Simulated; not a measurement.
Au on the 1x1 (111) surface of fcc Al, one in a 2x2 cell, energies for each (28.3 Å²). Energies are against an atom of fcc Au, without zero-point or thermal terms; each row is named by its start.

All values below come from PBE (plane waves to 420 eV, PAW).

Problem. Which site binds most strongly?
A) top Al
B) hollow Al-Al-Al over Al at depth 4.6 Å
C) hollow Al-Al-Al over Al at depth 2.3 Å

Solution. B, hollow Al-Al-Al over Al at depth 4.6 Å. Adsorption energies: hollow Al-Al-Al over Al at depth 4.6 Å -0.21 eV; hollow Al-Al-Al over Al at depth 2.3 Å -0.17 eV; top Al 0.53 eV.
